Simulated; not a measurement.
**What Ti → Sn does to TiS2**

The parent structure is TiS₂ in the CdI2 type structure (space group P-3m1, No. 164; a = 3.410 Å, c = 5.740 Å; layered, stacked along the Cartesian z axis).

Modification: full substitution Ti → Sn, then cell and atoms are relaxed.

Method: r2SCAN+rVV10 (PAW; 500 eV plane waves; scalar-relativistic without spin-orbit coupling). Γ-centred 10×10×6 mesh, Fermi–Dirac width 0.05 eV, for the changed cell.

```json
[
 {"quantity": "volume per atom", "base": "19.27 Å³", "changed": "23.08 Å³", "shift": "+3.81 Å³"},
 {"quantity": "density", "base": "3.22 g/cm³", "changed": "4.38 g/cm³", "shift": "+1.167 g/cm³"},
 {"quantity": "lattice parameter a", "base": "3.410 Å", "changed": "3.661 Å", "shift": "+0.251 Å"},
 {"quantity": "c/a ratio", "base": "1.683", "changed": "1.630", "shift": "-0.053"},
 {"quantity": "space group", "base": "P-3m1 (No. 164)", "changed": "P-3m1 (No. 164)", "shift": "–"},
 {"quantity": "shortest interatomic distance", "base": "2.419 Å", "changed": "2.571 Å", "shift": "+0.152 Å"},
 {"quantity": "band gap", "base": "0.13 eV", "changed": "1.76 eV", "shift": "+1.63 eV"},
 {"quantity": "gap character", "base": "indirect, Γ → L", "changed": "indirect, Γ → L–M (33 % along)", "shift": "–"},
 {"quantity": "smallest direct gap", "base": "0.61 eV", "changed": "2.23 eV", "shift": "+1.614 eV"}
]
```

Cost of the whole job for the changed cell (relaxation, final SCF and bands): very roughly 2.0 core-minutes.

No phonon test of stability was made. All final runs are without spin polarisation. A zero or small gap of TiS2 can be the functional's error rather than a property of the material.
